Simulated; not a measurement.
# Stacking variants in PbI2

The parent structure is PbI2 in the CdI2 type structure (space group P-3m1, No. 164).

Space group P-3m1 (No. 164); a = b = 4.560 Å, c = 7.054 Å, α = β = 90.00°, γ = 120.00°

```
atom  site  symmetry       x       y       z
----  ----  --------  ------  ------  ------
Pb      1a      -3m.  0.0000  0.0000  0.0000
I       2d       3m.  0.3333  0.6667  0.2667
```

Each stacking is fully relaxed; shifts are in units of two in-plane lattice vectors at an acute angle (not the a and b above), so [1/3, 1/3] is a third of the long diagonal of the cell's base. The direction is such that [2/3, 2/3] puts iodine directly over iodine across the gap between layers, while [1/3, 1/3] leaves the facing iodine planes staggered.

Computed with r2SCAN+rVV10 (PAW, no spin-orbit coupling).

Candidates:
(a) two layers a cell, second shifted by [1/3, 1/3], start P-3m1
(b) one layer a cell, next layer shifted by [2/3, 2/3], start R-3m
(c) one layer a cell, next layer shifted by [1/3, 1/3], start R-3m
(d) one layer a cell, next layer shifted by [0, 0], start P-3m1
(e) two layers a cell, second turned by 180° and shifted by [1/3, 1/3], start P6_3mc

Before the change:

| Item | Value |
|---|---|
| Volume per atom | 42.34 Å³ |

### Question
Order them by volume per atom, lowest first.

### Answer
(d) one layer a cell, next layer shifted by [0, 0], start P-3m1 (42.34 Å³), (e) two layers a cell, second turned by 180° and shifted by [1/3, 1/3], start P6_3mc (42.40 Å³), (c) one layer a cell, next layer shifted by [1/3, 1/3], start R-3m (42.60 Å³), (a) two layers a cell, second shifted by [1/3, 1/3], start P-3m1 (44.86 Å³), (b) one layer a cell, next layer shifted by [2/3, 2/3], start R-3m (47.10 Å³)

Each relaxation kept the symmetry of its starting cell; stability was not tested.
